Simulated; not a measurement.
Starting geometry of a relaxation of a model of amorphous IGZO (In$_{10}$Ga$_{10}$Zn$_{10}$O$_{40}$), as a machine-learned potential (CHGNet) and a short ab initio anneal left it, thermal displacements included (the thermostat lags, so the frame can be far hotter than the set 300 K). It is a model cell: composition and starting density were chosen by hand, and all elements were melted together.

```
CELL_PARAMETERS angstrom
      9.63823     0.00000     0.00000
      0.00000     9.63823     0.00000
      0.00000     0.00000     9.63823
ATOMIC_POSITIONS crystal
  In 0.85854 0.26638 0.17701
  In 0.24824 0.22868 0.96399
  In 0.48308 0.12291 0.24483
  In 0.57362 0.52407 0.32201
  In 0.25880 0.68183 0.39912
  In 0.45933 0.68337 0.69836
  In 0.60724 0.73518 0.04314
  In 0.41451 0.35873 0.59254
  In 0.88901 0.22610 0.75697
  In 0.65078 0.05709 0.96515
  Ga 0.02291 0.98335 0.92470
  Ga 0.30900 0.95037 0.53977
  Ga 0.92879 0.01836 0.45971
  Ga 0.02877 0.53243 0.16315
  Ga 0.85750 0.52780 0.86790
  Ga 0.61848 0.11186 0.60087
  Ga 0.35173 0.57519 0.04403
  Ga 0.77321 0.37214 0.51222
  Ga 0.59768 0.35619 0.95225
  Ga 0.87551 0.66582 0.42225
  Zn 0.16274 0.99089 0.26450
  Zn 0.24169 0.33142 0.28339
  Zn 0.05546 0.42235 0.53705
  Zn 0.90533 0.86583 0.17595
  Zn 0.19753 0.16882 0.65551
  Zn 0.78315 0.83837 0.74373
  Zn 0.61972 0.85062 0.42742
  Zn 0.07990 0.76169 0.69765
  Zn 0.30335 0.90310 0.98057
  Zn 0.16782 0.49373 0.81334
  O  0.91166 0.40611 0.64092
  O  0.83000 0.15729 0.54408
  O  0.74876 0.56578 0.50634
  O  0.76690 0.88429 0.04302
  O  0.64796 0.22438 0.11188
  O  0.25105 0.58201 0.20797
  O  0.09561 0.28191 0.79514
  O  0.11498 0.87138 0.08317
  O  0.37419 0.49829 0.74454
  O  0.94272 0.68771 0.24439
  O  0.26338 0.79367 0.63468
  O  0.20485 0.43597 0.00658
  O  0.38439 0.73102 0.92762
  O  0.54815 0.53004 0.07423
  O  0.02315 0.62147 0.81626
  O  0.07308 0.62316 0.51881
  O  0.43599 0.33118 0.34207
  O  0.74245 0.39930 0.31483
  O  0.04062 0.36497 0.25948
  O  0.59731 0.05094 0.41404
  O  0.89799 0.46866 0.04468
  O  0.93158 0.14114 0.98101
  O  0.58669 0.83905 0.60976
  O  0.61375 0.72237 0.27299
  O  0.45990 0.24716 0.87680
  O  0.38485 0.12044 0.61558
  O  0.69651 0.06402 0.76549
  O  0.68660 0.66786 0.82421
  O  0.12436 0.02465 0.50864
  O  0.96457 0.91575 0.75212
  O  0.85291 0.84058 0.50055
  O  0.26903 0.15000 0.18392
  O  0.94871 0.05783 0.26809
  O  0.48627 0.99175 0.06727
  O  0.43972 0.59142 0.47766
  O  0.19703 0.02347 0.87869
  O  0.32859 0.89638 0.35791
  O  0.73648 0.38960 0.83125
  O  0.21583 0.33019 0.50151
  O  0.61023 0.30030 0.60646
```

These are PBE, scalar-relativistic without spin-orbit coupling (plane waves to 420 eV, PAW) values and carry that method's errors. Sampling: the zone centre alone; Fermi-Dirac width 0.02 eV; no spin polarisation. The cell is held.

Bonds are counted up to In-In 3.12 Å, In-Ga 2.90 Å, In-Zn 2.90 Å, In-O 2.82 Å, Ga-Ga 2.68 Å, Ga-Zn 2.68 Å, Ga-O 2.20 Å, Zn-Zn 2.68 Å, Zn-O 2.54 Å, O-O 1.58 Å. Two cations that share two anions don't count as bonded, nor two that share one unless they lie closer than In-In 3.04 Å, In-Ga 2.82 Å, In-Zn 2.82 Å, Ga-Ga 2.61 Å, Ga-Zn 2.61 Å, Zn-Zn 2.61 Å.

Problem. What does the relaxation do?

Solution. The energy falls by 100 meV/atom in 9 steps, and the largest force component goes from 2.76 to 0.009 eV/Å. The calculation finished and met its thresholds. Stress components of up to 3.4 GPa stay. Mean coordination at one set of cut-offs (metal atoms count anions alone where O, N, F or Cl are present): In 5.60 to 5.60, Ga 4.00 to 4.10, Zn 4.20 to 4.10, O 3.45 to 3.45.

Problem. Which 12 atoms move most, and how (Å, apart from the cell's own change and a common shift)?

Solution. 
| atom | dx | dy | dz |
|---|---|---|---|
| O48 | 0.10 | -0.45 | 0.08 |
| O36 | -0.24 | 0.33 | -0.08 |
| O32 | 0.30 | 0.21 | 0.10 |
| In8 | -0.03 | 0.20 | -0.30 |
| O55 | 0.13 | -0.20 | 0.27 |
| O49 | 0.04 | 0.24 | 0.25 |
| O64 | -0.03 | -0.30 | 0.17 |
| Ga16 | -0.32 | -0.08 | -0.03 |
| Zn23 | -0.07 | 0.15 | -0.25 |
| O61 | -0.17 | 0.19 | -0.13 |
| O46 | -0.10 | 0.21 | -0.17 |
| O58 | 0.16 | 0.06 | 0.22 |
